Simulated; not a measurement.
Starting geometry of a relaxation of a model of amorphous IGZO (In₉Ga₉Zn₉O₃₆), as a machine-learned potential (CHGNet) left it. It is a model cell: composition and starting density were chosen by hand, and all elements were melted together.

```xyz
63
Lattice="9.2644 0.0000 0.0000 0.0000 9.2644 0.0000 0.0000 0.0000 9.2644" Properties=species:S:1:pos:R:3 pbc="T T T"
In     8.7326     2.3650     0.7824
In     8.5960     5.1394     7.8421
In     6.2237     2.3731     3.4796
In     0.5545     6.4143     4.7538
In     7.4972     4.9941     2.1186
In     4.1169     7.3424     4.5385
In     8.7851     8.6603     7.4510
In     8.3469     7.9334     1.3183
In     2.6399     1.9667     1.9812
Ga     6.0903     0.6850     0.3290
Ga     4.9279     6.9704     1.0451
Ga     4.8843     5.7073     7.5378
Ga     2.1191     8.0060     2.2600
Ga     7.5923     2.1540     6.5176
Ga     0.3766     3.3208     4.3171
Ga     0.0042     0.4353     4.0942
Ga     6.5561     8.8406     5.1327
Ga     6.6341     5.2267     5.2024
Zn     2.5632     4.4626     6.2657
Zn     4.6745     2.4669     7.0586
Zn     1.2187     1.9876     7.4478
Zn     3.7581     4.5447     3.3700
Zn     4.8855     3.7478     0.5697
Zn     3.2309     1.3513     4.8490
Zn     2.1266     7.1294     8.1741
Zn     3.0042     0.3565     8.8622
Zn     1.6015     5.0994     1.1195
O      6.2560     7.0630     4.7147
O      4.7553     1.0541     8.4078
O      4.1301     7.0753     8.5650
O      1.2313     5.8246     6.9796
O      8.5083     4.7409     5.2545
O      0.4712     9.1156     2.3445
O      9.0530     4.5143     0.6355
O      6.1523     8.3427     1.2931
O      1.5170     6.9896     0.8117
O      8.3806     3.0919     2.8765
O      1.5019     1.7366     3.7508
O      5.9534     5.4272     0.7616
O      8.3060     7.0759     8.6490
O      3.0856     4.0125     1.5389
O      7.0235     0.3743     6.7729
O      4.1610     4.0949     8.0683
O      1.4947     1.9466     0.1849
O      2.0875     7.7823     4.1420
O      4.1218     2.4878     3.4827
O      1.7945     4.5973     4.2878
O      7.3241     0.6031     3.7787
O      4.6597     0.0149     5.0887
O      8.5790     2.9597     7.8668
O      8.8860     8.2705     5.3344
O      8.6767     6.4895     2.8559
O      1.6161     9.0332     7.6255
O      4.0858     5.6576     5.7990
O      6.6339     5.4397     7.0576
O      3.8306     6.6100     2.5120
O      3.3043     0.0049     1.5300
O      2.7562     2.4939     6.3779
O      6.2590     2.3841     1.2262
O      5.9366     4.5670     3.5753
O      8.0060     0.5235     0.0454
O      6.1328     2.9212     5.7258
O      9.1631     1.8888     5.5447
```

Level of theory: PBE, scalar-relativistic without spin-orbit coupling (plane waves to 420 eV, PAW). Sampling: the zone centre alone; Fermi-Dirac width 0.02 eV; no spin polarisation. The cell is held.

Cut-offs for bonds: In-In 3.12 Å, In-Ga 2.90 Å, In-Zn 2.90 Å, In-O 2.82 Å, Ga-Ga 2.68 Å, Ga-Zn 2.68 Å, Ga-O 2.50 Å, Zn-Zn 2.68 Å, Zn-O 2.60 Å, O-O 1.58 Å. Two cations that share two anions don't count as bonded, nor two that share one unless they lie closer than In-In 3.04 Å, In-Ga 2.82 Å, In-Zn 2.82 Å, Ga-Ga 2.61 Å, Ga-Zn 2.61 Å, Zn-Zn 2.61 Å.

What does the relaxation do?

The energy falls by 2 meV/atom in 6 steps, and the largest force component goes from 0.34 to 0.026 eV/Å. The calculation finished and met its thresholds. Stress components of up to 3.3 GPa stay. Mean coordination at one set of cut-offs (metal atoms count anions alone where O, N, F or Cl are present): In 5.56 to 5.56, Ga 4.56 to 4.56, Zn 4.22 to 4.22, O 3.58 to 3.58.

Which 12 atoms move most, and how (Å, apart from the cell's own change and a common shift)?


| atom | dx | dy | dz |
|---|---|---|---|
| O29 | -0.05 | 0.07 | 0.07 |
| O53 | 0.03 | -0.04 | -0.07 |
| In4 | -0.05 | 0.01 | -0.05 |
| Ga12 | 0.03 | 0.01 | 0.06 |
| Zn22 | 0.02 | 0.00 | -0.06 |
| Zn25 | -0.01 | -0.06 | 0.02 |
| O52 | -0.05 | 0.04 | -0.02 |
| Zn19 | 0.01 | 0.02 | -0.06 |
| Zn26 | -0.02 | -0.03 | -0.04 |
| O32 | -0.02 | 0.01 | -0.05 |
| Zn21 | 0.01 | 0.06 | -0.02 |
| O54 | 0.01 | 0.02 | 0.05 |
